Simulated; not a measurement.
Ladder of methods for the magnetic moment of L1₀ (CuAu-type) CoPt

Reference value: 1.6 μB (measured, temperature not stated, Co site, our sources range from 1.60 to 1.70; as tabulated in Paudyal et al. (2004), arXiv:cond-mat/0312215).

Problem. What do LDA, PBE, PBEsol-D3(BJ), r²SCAN+rVV10, r²SCANh give, and how far is each from the reference?

Solution. 
```json
[
 {"level (code)": "LDA", "value (μB)": "1.75", "cell (Å³/atom)": "12.59", "difference (μB)": "+0.15"},
 {"level (code)": "PBE", "value (μB)": "1.95", "cell (Å³/atom)": "13.52", "difference (μB)": "+0.35"},
 {"level (code)": "PBEsol-D3(BJ)", "value (μB)": "1.82", "cell (Å³/atom)": "12.59", "difference (μB)": "+0.22"},
 {"level (code)": "r²SCAN+rVV10", "value (μB)": "2.19", "cell (Å³/atom)": "13.20", "difference (μB)": "+0.59"},
 {"level (code)": "r²SCANh", "value (μB)": "2.37", "cell (Å³/atom)": "13.76", "difference (μB)": "+0.77"}
]
```

Closest of the ranked levels: LDA (+0.15 μB). Among them r²SCANh (+0.77 μB) misses by most. All 5 levels lie above the reference.

Computed moments are spin moments: for ferromagnetic elements the cell's total per atom, else within a sphere about the site; measured ones can hold an orbital part. Other magnetic orders were not compared. Spin-polarised runs: LDA (parallel moments), PBE (parallel moments), PBEsol-D3(BJ) (parallel moments), r²SCAN+rVV10 (parallel moments), r²SCANh (parallel moments). Density-functional levels without +SOC have no spin–orbit coupling. Each level is taken at its own relaxed cell. Cutoffs and k meshes differ between the levels. The program's density-functional and Hartree–Fock values are scalar-relativistic unless marked +SOC, with PAW data made under PBE.

Differences are worked out from the printed values.

The program is a code for electronic structure.
